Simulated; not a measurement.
Results of PBEsol (plane waves, PAW) for 1T (CdI2-type) MgBr2.

### Question
Estimate the interlayer binding energy, layer repeat distance and gap between the layers that the calculation returns.

### Answer

- interlayer binding energy = 0.9 meV/Å²
- layer repeat distance = 6.594 Å
- gap between the layers = 3.588 Å

Note: the cell comes from a level without a dispersion term, which matters for the spacing of layers, chains or molecules; the volume lies 6 % above that of the published cell; the cell has widely spaced layers and the level no dispersion term, so their spacing and the moduli can rest on weak binding.

The result took very roughly 90 core-seconds.
